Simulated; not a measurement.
Subject: the energy of the reaction as written. Reaction: cell B + 8 H2O (gas) → cell A. The sign is products less reactants.

Cell A: a periodic stack of hydroxylated quartz (001) slabs with a layer of 8 water molecules between them, composition Si24H32O64, 2.18 g/cm³, with a, b and their angle held at those of SiO2 (quartz, P3₂21); spin state with PBE: run without spin, k-point mesh 3×3×2.
```yaml
crystal:
  lattice:
    - [9.83499, -0.00043, 0.04444]
    - [-4.91791, 8.51585, 0.15289]
    - [0.07702, 0.34863, 15.74639]
  atoms:
    - { symbol: Si, position: [0.00290, 0.24729, 0.08389] }
    - { symbol: Si, position: [0.28892, 0.27707, 0.30994] }
    - { symbol: Si, position: [0.23186, 0.00173, 0.19990] }
    - { symbol: O, position: [0.07959, 0.35027, 0.16738] }
    - { symbol: O, position: [0.10299, 0.17185, 0.04088] }
    - { symbol: O, position: [0.32809, 0.44074, 0.26020] }
    - { symbol: O, position: [0.35158, 0.08555, 0.11841] }
    - { symbol: O, position: [0.20378, 0.13003, 0.24761] }
    - { symbol: O, position: [0.48116, 0.36387, 0.02055] }
    - { symbol: Si, position: [0.03136, 0.25635, 0.43246] }
    - { symbol: Si, position: [0.25809, 0.24851, 0.66096] }
    - { symbol: Si, position: [0.24542, 0.00877, 0.53929] }
    - { symbol: O, position: [0.09217, 0.39113, 0.50267] }
    - { symbol: O, position: [0.17650, 0.24231, 0.39347] }
    - { symbol: O, position: [0.27808, 0.41763, 0.63199] }
    - { symbol: O, position: [0.39069, 0.08504, 0.46958] }
    - { symbol: O, position: [0.22408, 0.15006, 0.57532] }
    - { symbol: O, position: [0.45354, 0.29842, 0.34351] }
    - { symbol: O, position: [0.41608, 0.27903, 0.71120] }
    - { symbol: O, position: [0.10994, 0.13854, 0.72659] }
    - { symbol: H, position: [0.04403, 0.05555, 0.03839] }
    - { symbol: H, position: [0.48026, 0.33497, 0.96159] }
    - { symbol: H, position: [0.51957, 0.34332, 0.68330] }
    - { symbol: H, position: [0.13122, 0.16057, 0.78813] }
    - { symbol: Si, position: [0.99741, 0.75081, 0.08295] }
    - { symbol: Si, position: [0.26664, 0.75979, 0.31614] }
    - { symbol: Si, position: [0.23769, 0.50323, 0.19813] }
    - { symbol: O, position: [0.06785, 0.86479, 0.16282] }
    - { symbol: O, position: [0.11595, 0.69912, 0.03896] }
    - { symbol: O, position: [0.29703, 0.92216, 0.26849] }
    - { symbol: O, position: [0.34192, 0.59718, 0.11316] }
    - { symbol: O, position: [0.19723, 0.61977, 0.24918] }
    - { symbol: O, position: [0.49590, 0.88692, 0.02558] }
    - { symbol: Si, position: [0.00824, 0.73526, 0.43505] }
    - { symbol: Si, position: [0.26962, 0.77352, 0.66999] }
    - { symbol: Si, position: [0.23865, 0.51186, 0.55849] }
    - { symbol: O, position: [0.08653, 0.88682, 0.49322] }
    - { symbol: O, position: [0.14225, 0.70284, 0.39645] }
    - { symbol: O, position: [0.28959, 0.92621, 0.61587] }
    - { symbol: O, position: [0.39039, 0.61410, 0.49571] }
    - { symbol: O, position: [0.18271, 0.61856, 0.61050] }
    - { symbol: O, position: [0.43223, 0.79177, 0.35382] }
    - { symbol: O, position: [0.44448, 0.80655, 0.69305] }
    - { symbol: O, position: [0.16032, 0.73521, 0.75649] }
    - { symbol: H, position: [0.07496, 0.58502, 0.03787] }
    - { symbol: H, position: [0.43485, 0.86228, 0.97282] }
    - { symbol: H, position: [0.51900, 0.91878, 0.69946] }
    - { symbol: H, position: [0.22335, 0.77706, 0.80825] }
    - { symbol: Si, position: [0.50981, 0.24863, 0.08799] }
    - { symbol: Si, position: [0.78873, 0.27508, 0.31664] }
    - { symbol: Si, position: [0.73847, 0.00192, 0.20468] }
    - { symbol: O, position: [0.57334, 0.35438, 0.17136] }
    - { symbol: O, position: [0.63049, 0.20301, 0.04353] }
    - { symbol: O, position: [0.82423, 0.43493, 0.26341] }
    - { symbol: O, position: [0.84007, 0.09399, 0.11837] }
    - { symbol: O, position: [0.70611, 0.12340, 0.25693] }
    - { symbol: O, position: [0.99135, 0.36666, 0.01253] }
    - { symbol: Si, position: [0.52025, 0.25375, 0.42728] }
    - { symbol: Si, position: [0.75929, 0.26665, 0.66147] }
    - { symbol: Si, position: [0.75439, 0.02748, 0.54164] }
    - { symbol: O, position: [0.57124, 0.39318, 0.49464] }
    - { symbol: O, position: [0.67180, 0.24202, 0.39766] }
    - { symbol: O, position: [0.72036, 0.40695, 0.63452] }
    - { symbol: O, position: [0.90620, 0.08678, 0.47741] }
    - { symbol: O, position: [0.75347, 0.18329, 0.57287] }
    - { symbol: O, position: [0.95351, 0.30219, 0.35374] }
    - { symbol: O, position: [0.92390, 0.34519, 0.71293] }
    - { symbol: O, position: [0.62709, 0.13552, 0.72780] }
    - { symbol: H, position: [0.59109, 0.08888, 0.03951] }
    - { symbol: H, position: [0.07730, 0.41365, 0.96526] }
    - { symbol: H, position: [0.01145, 0.44518, 0.69084] }
    - { symbol: H, position: [0.67065, 0.10321, 0.77800] }
    - { symbol: Si, position: [0.50697, 0.75607, 0.08656] }
    - { symbol: Si, position: [0.77152, 0.76407, 0.31720] }
    - { symbol: Si, position: [0.73582, 0.50137, 0.20223] }
    - { symbol: O, position: [0.57932, 0.84995, 0.17336] }
    - { symbol: O, position: [0.61021, 0.69237, 0.03590] }
    - { symbol: O, position: [0.82148, 0.93205, 0.26816] }
    - { symbol: O, position: [0.84224, 0.58944, 0.11656] }
    - { symbol: O, position: [0.69845, 0.62205, 0.25129] }
    - { symbol: O, position: [0.96813, 0.85711, 0.01076] }
    - { symbol: Si, position: [0.51546, 0.76057, 0.43471] }
    - { symbol: Si, position: [0.77948, 0.78227, 0.65685] }
    - { symbol: Si, position: [0.72243, 0.50935, 0.54899] }
    - { symbol: O, position: [0.59733, 0.91711, 0.49004] }
    - { symbol: O, position: [0.64605, 0.72251, 0.39571] }
    - { symbol: O, position: [0.76384, 0.93366, 0.62617] }
    - { symbol: O, position: [0.88302, 0.57843, 0.49116] }
    - { symbol: O, position: [0.70217, 0.65192, 0.58376] }
    - { symbol: O, position: [0.92856, 0.77579, 0.35600] }
    - { symbol: O, position: [0.96388, 0.83604, 0.66822] }
    - { symbol: O, position: [0.68936, 0.70668, 0.74927] }
    - { symbol: H, position: [0.56804, 0.57771, 0.04049] }
    - { symbol: H, position: [0.93972, 0.81084, 0.95425] }
    - { symbol: H, position: [0.02393, 0.94009, 0.69325] }
    - { symbol: H, position: [0.76303, 0.69698, 0.78953] }
    - { symbol: O, position: [0.19340, 0.48813, 0.88706] }
    - { symbol: H, position: [0.21180, 0.40121, 0.87330] }
    - { symbol: H, position: [0.30012, 0.58130, 0.88665] }
    - { symbol: O, position: [0.79644, 0.38105, 0.88223] }
    - { symbol: H, position: [0.82888, 0.35063, 0.93525] }
    - { symbol: H, position: [0.85686, 0.36757, 0.83660] }
    - { symbol: O, position: [0.30796, 0.86937, 0.90006] }
    - { symbol: H, position: [0.22680, 0.82704, 0.94611] }
    - { symbol: H, position: [0.35393, 0.98470, 0.89385] }
    - { symbol: O, position: [0.89633, 0.69428, 0.85561] }
    - { symbol: H, position: [0.85905, 0.58173, 0.87146] }
    - { symbol: H, position: [0.98358, 0.72152, 0.81426] }
    - { symbol: O, position: [0.73647, 0.03608, 0.84950] }
    - { symbol: H, position: [0.82029, 0.02901, 0.82056] }
    - { symbol: H, position: [0.65286, 0.92478, 0.86208] }
    - { symbol: O, position: [0.47138, 0.19857, 0.86984] }
    - { symbol: H, position: [0.46215, 0.21508, 0.80813] }
    - { symbol: H, position: [0.58676, 0.24879, 0.87774] }
    - { symbol: O, position: [0.51306, 0.72216, 0.87471] }
    - { symbol: H, position: [0.55453, 0.70027, 0.82235] }
    - { symbol: H, position: [0.56335, 0.70142, 0.92342] }
    - { symbol: O, position: [0.20209, 0.21751, 0.88126] }
    - { symbol: H, position: [0.16186, 0.19816, 0.94164] }
    - { symbol: H, position: [0.30220, 0.21810, 0.88317] }
```

Cell B: the same stack of hydroxylated quartz (001) slabs without the water layer, composition Si24H16O56, 2.33 g/cm³, with a, b and their angle held at those of SiO2 (quartz, P3₂21); spin state with PBE: run without spin, k-point mesh 3×3×2.
```
CELL_PARAMETERS angstrom
      9.83509     0.00000     0.00179
     -4.91755     8.51741     0.01892
      0.00278     0.03546    13.51798
ATOMIC_POSITIONS crystal
  Si 0.98891 0.22177 0.09222
  Si 0.28086 0.25298 0.36008
  Si 0.23034 0.97721 0.22802
  O  0.06799 0.32614 0.19095
  O  0.09260 0.15879 0.03257
  O  0.31803 0.41239 0.30053
  O  0.33161 0.06311 0.12895
  O  0.19729 0.10091 0.28767
  O  0.46356 0.34050 0.01973
  Si 0.02675 0.24492 0.49713
  Si 0.26567 0.27611 0.76500
  Si 0.25185 0.02070 0.62920
  O  0.09520 0.39703 0.56950
  O  0.16755 0.22081 0.45512
  O  0.26705 0.43476 0.72826
  O  0.40447 0.08553 0.55670
  O  0.24055 0.17179 0.66625
  O  0.44572 0.27707 0.40209
  O  0.43224 0.33911 0.82470
  O  0.12148 0.15740 0.83748
  H  0.04969 0.04323 0.03731
  H  0.44252 0.31912 0.94767
  H  0.50486 0.45469 0.81997
  H  0.12214 0.17865 0.90959
  Si 0.98891 0.72177 0.09222
  Si 0.28086 0.75298 0.36008
  Si 0.23034 0.47721 0.22802
  O  0.06799 0.82614 0.19095
  O  0.09260 0.65879 0.03257
  O  0.31803 0.91239 0.30053
  O  0.33161 0.56311 0.12895
  O  0.19729 0.60091 0.28767
  O  0.46356 0.84050 0.01973
  Si 0.02675 0.74492 0.49713
  Si 0.26567 0.77611 0.76500
  Si 0.25185 0.52070 0.62920
  O  0.09520 0.89703 0.56950
  O  0.16755 0.72081 0.45512
  O  0.26705 0.93476 0.72826
  O  0.40447 0.58553 0.55670
  O  0.24055 0.67179 0.66625
  O  0.44572 0.77707 0.40209
  O  0.43224 0.83911 0.82470
  O  0.12148 0.65740 0.83748
  H  0.04969 0.54323 0.03731
  H  0.44252 0.81912 0.94767
  H  0.50486 0.95469 0.81997
  H  0.12214 0.67865 0.90959
  Si 0.48891 0.22177 0.09222
  Si 0.78086 0.25298 0.36008
  Si 0.73034 0.97721 0.22802
  O  0.56799 0.32614 0.19095
  O  0.59260 0.15879 0.03257
  O  0.81803 0.41239 0.30053
  O  0.83161 0.06311 0.12895
  O  0.69729 0.10091 0.28767
  O  0.96356 0.34050 0.01973
  Si 0.52675 0.24492 0.49713
  Si 0.76567 0.27611 0.76500
  Si 0.75185 0.02070 0.62920
  O  0.59520 0.39703 0.56950
  O  0.66755 0.22081 0.45512
  O  0.76705 0.43476 0.72826
  O  0.90447 0.08553 0.55670
  O  0.74055 0.17179 0.66625
  O  0.94572 0.27707 0.40209
  O  0.93224 0.33911 0.82470
  O  0.62148 0.15740 0.83748
  H  0.54969 0.04323 0.03731
  H  0.94252 0.31912 0.94767
  H  0.00486 0.45469 0.81997
  H  0.62214 0.17865 0.90959
  Si 0.48891 0.72177 0.09222
  Si 0.78086 0.75298 0.36008
  Si 0.73034 0.47721 0.22802
  O  0.56799 0.82614 0.19095
  O  0.59260 0.65879 0.03257
  O  0.81803 0.91239 0.30053
  O  0.83161 0.56311 0.12895
  O  0.69729 0.60091 0.28767
  O  0.96356 0.84050 0.01973
  Si 0.52675 0.74492 0.49713
  Si 0.76567 0.77611 0.76500
  Si 0.75185 0.52070 0.62920
  O  0.59520 0.89703 0.56950
  O  0.66755 0.72081 0.45512
  O  0.76705 0.93476 0.72826
  O  0.90447 0.58553 0.55670
  O  0.74055 0.67179 0.66625
  O  0.94572 0.77707 0.40209
  O  0.93224 0.83911 0.82470
  O  0.62148 0.65740 0.83748
  H  0.54969 0.54323 0.03731
  H  0.94252 0.81912 0.94767
  H  0.00486 0.95469 0.81997
  H  0.62214 0.67865 0.90959
```

Reference: an isolated H2O molecule (singlet) in a box of 11 × 13 × 13 Å.

All numbers come from an electronic-structure code, plane waves with PAW, the program's default PAW set, cutoff 420 eV, 500 eV for r2SCAN. The structures are at rest with PBE+D3(BJ), within the held lattices; other levels are single points on them. HSE06 runs on coarser k-point meshes, mended by the PBE difference between the two meshes. Neutral cells; Fermi-Dirac smearing of at most 0.05 eV in the solids, energies taken to zero width. The lattices are those relaxed with PBE+D3(BJ) or held as stated, so at other levels the solids can be strained, which adds to the spread. Larger cells are relaxed on a coarser mesh till forces fall under 0.03 eV/Å, which some starts already meet. A dispersion term (D3(BJ), or D4 for r2SCAN) was computed beside these levels and is taken off wherever the name lacks it. No zero-point or thermal terms. The structures are the rest points that the relaxations reached, not proven lowest. Values are for these cell sizes. Cell B has symmetry C2 within 0.02 Å and got no random move, so less symmetric positions, which may lie lower, weren't tried.

Question: Give the value at the level PBE.

Answer: -2.87 eV, for cell B + 8 H2O (gas) → cell A.

Question: How does the value move with the functional?

Answer: 
```json
[
 {"Method": "PBE+D3(BJ)", "value (eV)": "-3.87", "less PBE": "-1.00"},
 {"Method": "r2SCAN", "value (eV)": "-3.60", "less PBE": "-0.73"},
 {"Method": "r2SCAN+D4", "value (eV)": "-4.01", "less PBE": "-1.14"},
 {"Method": "HSE06", "value (eV)": "-2.78", "less PBE": "0.09"}
]
```

The levels shown span 1.23 eV, from r2SCAN+D4 (-4.01) to HSE06 (-2.78).
